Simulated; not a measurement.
Step 1 of the relaxation of S on the Si site in silicon, charge +1: positions (Å) and forces (eV/Å). These are PBE, PAW (plane waves to 420 eV) values and carry that method's errors. Γ-point k-points, spin-polarised from a moment of 1 μB. The relaxation began from the geometry relaxed at the charge before, with small random moves.

```
216
Lattice="16.4100 0.0000 0.0000 0.0000 16.4100 0.0000 0.0000 0.0000 16.4100" Properties=species:S:1:pos:R:3:forces:R:3 pbc="T T T"
S     -0.0282    -0.0022    -0.0265    0.2086   -0.0034    0.2093
Si    -0.0413     2.7617     2.7688    0.3316   -0.3831   -0.4466
Si     1.4467     1.4115     1.4023   -0.3347    0.5790    0.0628
Si     1.3785     4.0918     4.0971    0.0453    0.1339    0.1352
Si     2.7444    -0.0158     2.7110    0.0074   -0.1536    0.3713
Si     2.7537     2.7663    -0.0563   -0.0468   -0.3032    0.3164
Si     4.1014     1.3778     4.0972   -0.0674   -0.0482   -0.0506
Si     4.1011     4.0947     1.3802   -0.0575    0.1208   -0.0516
Si    -0.0056    -0.0030     5.4828    0.1120    0.0368    0.0136
Si    -0.0033     2.7418     8.2052    0.0698   -0.0300    0.0319
Si     1.3692     1.3737     6.8449   -0.0450   -0.0780   -0.0076
Si     1.3663     4.1087     9.5709    0.0780   -0.0431   -0.0153
Si     2.7409     0.0005     8.2011   -0.0811   -0.0114    0.0738
Si     2.7365     2.7292     5.4767   -0.0198    0.0282   -0.0716
Si     4.1071     1.3700     9.5665    0.0017   -0.0293    0.0371
Si     4.0997     4.1021     6.8391    0.0665    0.0321   -0.0292
Si    -0.0016    -0.0031    10.9210    0.0169    0.0577    0.0572
Si     0.0241     2.7734    13.6816   -0.0623   -0.5079   -0.0296
Si     1.3622     1.3712    12.2835   -0.1673    0.3102   -0.0206
Si     1.3737     4.1276    15.0406   -0.0081    0.1432   -0.0527
Si     2.7270     0.0623    13.6483    0.1294   -0.4565    0.2685
Si     2.7490     2.7425    10.9331   -0.0927   -0.0057   -0.0294
Si     4.1223     1.3651    15.0391   -0.0054    0.1632   -0.1466
Si     4.1103     4.1061    12.3069   -0.0783    0.0570   -0.0170
Si     0.0033     5.4819    -0.0025   -0.0428    0.0241    0.0371
Si    -0.0028     8.2001     2.7392    0.0267    0.0399   -0.0296
Si     1.3715     6.8405     1.3722   -0.0418    0.0269   -0.0260
Si     1.3631     9.5701     4.1019    0.0753   -0.0364    0.0409
Si     2.7318     5.4783     2.7385    0.0535   -0.1316   -0.0494
Si     2.7395     8.1999    -0.0005   -0.0416    0.0222   -0.0048
Si     4.1078     6.8349     4.1023   -0.0146    0.0655    0.0582
Si     4.0993     9.5675     1.3655    0.0875    0.0069    0.0298
Si    -0.0013     5.4690     5.4639    0.0634   -0.0789    0.0786
Si    -0.0012     8.2024     8.2104    0.0756    0.0267   -0.0468
Si     1.3745     6.8336     6.8357   -0.1150    0.0181    0.0352
Si     1.3729     9.5744     9.5801   -0.0836   -0.0324   -0.0425
Si     2.7401     5.4718     8.2010   -0.0537    0.0070    0.0800
Si     2.7365     8.1997     5.4759   -0.0083    0.0613   -0.1094
Si     4.1019     6.8423     9.5750    0.0191   -0.0765    0.0080
Si     4.1026     9.5736     6.8352    0.0164   -0.0568    0.0611
Si     0.0018     5.4601    10.9461   -0.0167    0.1443   -0.0078
Si    -0.0032     8.2075    13.6761    0.0592    0.0224   -0.0187
Si     1.3692     6.8453    12.3082   -0.0544   -0.0454   -0.0298
Si     1.3696     9.5698    15.0454    0.0309   -0.0581   -0.0567
Si     2.7412     5.4830    13.6692    0.0397    0.0010   -0.0253
Si     2.7379     8.2088    10.9427   -0.0354   -0.0447   -0.0316
Si     4.1092     6.8410    15.0429   -0.0037   -0.0083   -0.0291
Si     4.1046     9.5682    12.3019    0.0023    0.0591    0.0992
Si     0.0039    10.9240     0.0012   -0.0798    0.0520   -0.0554
Si     0.0417    13.6831     2.7074   -0.0627   -0.2304    0.4748
Si     1.3697    12.2778     1.3686    0.0038   -0.0061    0.0795
Si     1.3691    15.0435     4.1225    0.1013    0.0558   -0.2036
Si     2.7470    10.9319     2.7411   -0.1031   -0.0621    0.0204
Si     2.7324    13.6750     0.0720    0.0750   -0.0015   -0.5478
Si     4.1008    12.3027     4.1029    0.0495    0.0216    0.0890
Si     4.1247    15.0464     1.3660    0.0898   -0.0573    0.1350
Si    -0.0006    10.9437     5.4636    0.0134    0.0083    0.0372
Si     0.0005    13.6668     8.2071    0.0282    0.0427   -0.0492
Si     1.3722    12.3037     6.8388   -0.0640   -0.0202   -0.0010
Si     1.3653    15.0371     9.5687    0.0678    0.0421   -0.0818
Si     2.7328    10.9340     8.2063    0.0639    0.0584    0.0018
Si     2.7409    13.6719     5.4802   -0.0221   -0.0406   -0.0715
Si     4.1073    12.3086     9.5694   -0.0488   -0.0519    0.0353
Si     4.0995    15.0392     6.8398    0.1221    0.0386   -0.0131
Si    -0.0014    10.9390    10.9455    0.0190    0.0770    0.0140
Si    -0.0485    13.6572    13.7020    0.3978    0.3371   -0.2952
Si     1.3838    12.3156    12.3124   -0.2555    0.0098    0.1214
Si     1.4158    15.0216    15.0210   -0.0104   -0.2260   -0.2792
Si     2.7305    10.9375    13.6718    0.0526   -0.0423   -0.0026
Si     2.7282    13.6758    10.9368    0.0915    0.0000   -0.0224
Si     4.0954    12.3107    15.0246   -0.0964    0.1404    0.2372
Si     4.0977    15.0267    12.3097   -0.0913    0.1984    0.0174
Si     5.4799     0.0051    -0.0003    0.0341   -0.1030   -0.0734
Si     5.4694     2.7314     2.7318    0.0726    0.0010    0.0407
Si     6.8407     1.3657     1.3655    0.0071    0.0675    0.0613
Si     6.8362     4.1015     4.1069   -0.0295    0.0436   -0.0604
Si     8.2060     0.0052     2.7367   -0.0881   -0.0845    0.0316
Si     8.2039     2.7378     0.0051   -0.0030    0.0112   -0.0675
Si     9.5685     1.3626     4.1046   -0.0126    0.1338    0.0146
Si     9.5674     4.1064     1.3718   -0.0191   -0.0112   -0.0014
Si     5.4685    -0.0027     5.4631   -0.0727   -0.0313    0.0492
Si     5.4679     2.7385     8.2031    0.0615   -0.0435   -0.0303
Si     6.8319     1.3632     6.8328    0.0152    0.0988    0.0063
Si     6.8423     4.0999     9.5693   -0.0326    0.0326    0.0389
Si     8.2007     0.0009     8.2012    0.0859   -0.0244    0.0148
Si     8.2016     2.7407     5.4693    0.0067   -0.1277    0.0217
Si     9.5747     1.3655     9.5795   -0.0221   -0.0295   -0.0289
Si     9.5691     4.0989     6.8397    0.0260    0.0917   -0.0192
Si     5.4696     0.0042    10.9429   -0.0423   -0.0743   -0.0246
Si     5.4764     2.7472    13.6632    0.0260   -0.1364    0.0875
Si     6.8378     1.3641    12.3084    0.0245    0.0547   -0.0052
Si     6.8391     4.1027    15.0377    0.0280   -0.0045    0.0377
Si     8.2053     0.0013    13.6772    0.0484    0.0086   -0.0550
Si     8.2046     2.7340    10.9436    0.0113   -0.0391   -0.0427
Si     9.5691     1.3735    15.0407   -0.0659    0.0116    0.0239
Si     9.5718     4.1064    12.3004   -0.0241    0.0229    0.0594
Si     5.4659     5.4618    -0.0068    0.0206    0.0274    0.0713
Si     5.4749     8.2077     2.7394   -0.0577   -0.0164   -0.0567
Si     6.8285     6.8335     1.3681    0.0710    0.0413   -0.0597
Si     6.8437     9.5732     4.1019   -0.0283   -0.0040    0.0296
Si     8.1989     5.4717     2.7358    0.0297    0.0375    0.0434
Si     8.2060     8.2115     0.0016   -0.0036   -0.0941    0.0102
Si     9.5719     6.8441     4.1063   -0.0436   -0.0360   -0.0477
Si     9.5803     9.5775     1.3674   -0.0758    0.0175   -0.0230
Si     5.4732     5.4740     5.4754   -0.0380   -0.0677   -0.0279
Si     5.4688     8.2031     8.2094    0.0159    0.0824   -0.0324
Si     6.8378     6.8436     6.8374   -0.0064   -0.0533    0.0782
Si     6.8429     9.5750     9.5725   -0.0446   -0.0576   -0.0002
Si     8.2067     5.4749     8.2090   -0.0325   -0.0560   -0.0860
Si     8.2002     8.2057     5.4740    0.0883    0.0490   -0.0193
Si     9.5735     6.8365     9.5676   -0.0128    0.0272    0.0802
Si     9.5736     9.5769     6.8390   -0.0464   -0.0587    0.0148
Si     5.4774     5.4731    10.9411   -0.0409   -0.0165   -0.0896
Si     5.4739     8.2110    13.6746   -0.0159   -0.0746   -0.0425
Si     6.8388     6.8407    12.3009    0.0182    0.0332    0.0802
Si     6.8347     9.5716    15.0398    0.0235    0.1200    0.0744
Si     8.2003     5.4711    13.6724    0.0902    0.0500    0.0095
Si     8.2105     8.2071    10.9389   -0.0367   -0.0308   -0.0470
Si     9.5797     6.8378    15.0421   -0.1056   -0.0392    0.0243
Si     9.5711     9.5721    12.3012    0.0383    0.0296    0.0828
Si     5.4650    10.9484     0.0082   -0.0228   -0.0875   -0.1391
Si     5.4726    13.6637     2.7421    0.0686    0.0817   -0.0215
Si     6.8404    12.3027     1.3648    0.0213    0.0499    0.0692
Si     6.8380    15.0414     4.1091    0.0473   -0.0437   -0.0818
Si     8.2091    10.9383     2.7375    0.0078    0.0148   -0.0582
Si     8.2040    13.6720    -0.0054    0.0132    0.0259    0.0519
Si     9.5745    12.3024     4.1056   -0.0278    0.0413    0.0289
Si     9.5621    15.0457     1.3713    0.0350   -0.0499   -0.0644
Si     5.4767    10.9351     5.4744   -0.0387    0.0495   -0.0533
Si     5.4759    13.6761     8.2072   -0.0576    0.0021   -0.0364
Si     6.8399    12.3034     6.8438   -0.0253    0.0699   -0.0691
Si     6.8366    15.0426     9.5706    0.0123    0.0397    0.0433
Si     8.2009    10.9421     8.2043    0.0713   -0.0403    0.0115
Si     8.2084    13.6745     5.4759   -0.0399   -0.0476   -0.0583
Si     9.5692    12.3074     9.5664    0.0152   -0.0192    0.0414
Si     9.5747    15.0392     6.8294    0.0261    0.0670    0.0974
Si     5.4724    10.9352    10.9422   -0.0415    0.0382   -0.0664
Si     5.4700    13.6812    13.6761    0.0439   -0.0546   -0.0063
Si     6.8346    12.3036    12.3020    0.0389    0.0651    0.0647
Si     6.8467    15.0440    15.0380   -0.0815   -0.0079    0.0421
Si     8.2074    10.9437    13.6767   -0.0569   -0.0696   -0.0585
Si     8.2043    13.6731    10.9336   -0.0014    0.0289    0.0486
Si     9.5714    12.3068    15.0383   -0.0044    0.0213    0.0421
Si     9.5727    15.0403    12.3088   -0.0612   -0.0019   -0.0220
Si    10.9258     0.0049    -0.0040   -0.0099   -0.0444    0.0317
Si    10.9290     2.7398     2.7400   -0.0333    0.0309    0.0566
Si    12.2779     1.3737     1.3685    0.0338   -0.1537    0.2126
Si    12.3027     4.1095     4.1014    0.0060   -0.0860    0.0617
Si    13.6585     0.0436     2.7728    0.1166   -0.1648   -0.3680
Si    13.6687     2.7285     0.0694    0.0677    0.0718   -0.5359
Si    15.0448     1.3695     4.1279   -0.0779    0.0966    0.0843
Si    15.0415     4.1231     1.3726    0.0112    0.0361    0.0725
Si    10.9413     0.0081     5.4658    0.0414   -0.1427   -0.0066
Si    10.9359     2.7316     8.2031    0.0133   -0.0303    0.0434
Si    12.3074     1.3631     6.8421   -0.0392    0.0656   -0.0315
Si    12.3002     4.1041     9.5695    0.0675   -0.0175   -0.0135
Si    13.6751     0.0029     8.2017    0.0206   -0.0563    0.0756
Si    13.6681     2.7396     5.4813   -0.0328    0.0173   -0.0446
Si    15.0432     1.3738     9.5692   -0.0648   -0.0132   -0.0283
Si    15.0425     4.0985     6.8401   -0.0176    0.1238   -0.0226
Si    10.9468    -0.0065    10.9490   -0.0264    0.0971   -0.0078
Si    10.9315     2.7398    13.6795    0.0538   -0.0017   -0.0862
Si    12.3123     1.3876    12.3117    0.0913   -0.2425    0.2195
Si    12.3075     4.1022    15.0314    0.1716   -0.1500    0.1856
Si    13.6800    -0.0501    13.6999   -0.0350    0.3524   -0.3820
Si    13.6752     2.7381    10.9400    0.0106   -0.0040   -0.0349
Si    15.0054     1.3902    15.0166   -0.1137    0.3797   -0.1284
Si    15.0343     4.0973    12.3148   -0.0633    0.0930   -0.0082
Si    10.9415     5.4619     0.0044   -0.0188    0.0489   -0.0411
Si    10.9368     8.2112     2.7332    0.0487   -0.0668    0.0148
Si    12.3033     6.8369     1.3643   -0.0316    0.0281    0.0602
Si    12.3085     9.5677     4.1070   -0.0150    0.0043   -0.0408
Si    13.6642     5.4750     2.7397    0.0732    0.0829    0.0066
Si    13.6667     8.2038    -0.0002    0.0694    0.0642    0.0156
Si    15.0460     6.8375     4.1080   -0.1073   -0.0124   -0.0479
Si    15.0450     9.5691     1.3704   -0.0927   -0.0489    0.0183
Si    10.9395     5.4781     5.4743   -0.0302   -0.0479    0.0128
Si    10.9359     8.2033     8.2093    0.0292    0.0527   -0.0677
Si    12.3089     6.8437     6.8407   -0.0128   -0.0722    0.0442
Si    12.3015     9.5727     9.5724    0.0933   -0.0068   -0.0434
Si    13.6779     5.4714     8.2095   -0.0449   -0.0281   -0.0635
Si    13.6717     8.2009     5.4722    0.1046    0.0683    0.0259
Si    15.0390     6.8361     9.5723    0.0402   -0.0207    0.1095
Si    15.0430     9.5770     6.8399    0.0074   -0.0672   -0.0554
Si    10.9405     5.4718    10.9337    0.0096    0.0153    0.0680
Si    10.9383     8.2008    13.6719    0.0088    0.0701   -0.0005
Si    12.3090     6.8379    12.3095   -0.0308   -0.0377   -0.0317
Si    12.3062     9.5724    15.0382   -0.0907   -0.0323    0.0568
Si    13.6798     5.4758    13.6803   -0.0218   -0.0309   -0.0348
Si    13.6702     8.2053    10.9418    0.0233   -0.0194   -0.0557
Si    15.0407     6.8498    15.0394    0.0026   -0.0626    0.0631
Si    15.0396     9.5662    12.3058    0.0006    0.0561    0.0145
Si    10.9396    10.9491    -0.0031    0.0433   -0.0718   -0.0207
Si    10.9324    13.6719     2.7308    0.0190    0.0546    0.0106
Si    12.3068    12.3091     1.3783   -0.0598   -0.0705    0.0541
Si    12.3126    15.0303     4.0923   -0.0936   -0.0133    0.1624
Si    13.6719    10.9380     2.7377    0.0484   -0.0055   -0.0079
Si    13.6531    13.6640    -0.0037    0.1949    0.1034   -0.1342
Si    15.0289    12.3151     4.1019    0.1430    0.1125   -0.1782
Si    14.9923    14.9792     1.4463   -0.4461    0.1584   -0.1279
Si    10.9428    10.9355     5.4716    0.0042    0.0215   -0.0200
Si    10.9388    13.6690     8.2040    0.0028    0.0740   -0.0453
Si    12.3090    12.3009     6.8382   -0.0446    0.0279    0.0175
Si    12.3007    15.0450     9.5700    0.0456   -0.0268   -0.0532
Si    13.6771    10.9413     8.2016   -0.0098   -0.0343    0.0890
Si    13.6727    13.6723     5.4782    0.0168    0.0737   -0.0553
Si    15.0432    12.3107     9.5717   -0.0266   -0.0950    0.0283
Si    15.0451    15.0385     6.8429   -0.0668   -0.0317    0.0371
Si    10.9388    10.9373    10.9320   -0.0315    0.0641    0.0620
Si    10.9333    13.6690    13.6709    0.0231    0.0116   -0.0233
Si    12.3075    12.3078    12.3051   -0.0415   -0.0410    0.0009
Si    12.2856    15.0453    15.0406   -0.0063   -0.2022    0.1737
Si    13.6653    10.9311    13.6719    0.0463    0.0026   -0.0824
Si    13.6636    13.6704    10.9303    0.0406    0.0353   -0.0056
Si    15.0342    12.2844    15.0404   -0.1740   -0.0368    0.2724
Si    15.0409    15.0441    12.2783    0.0022   -0.1655    0.2523
```

The cell's energy here lies 0.20 eV above the relaxed end, reached after 4 steps.
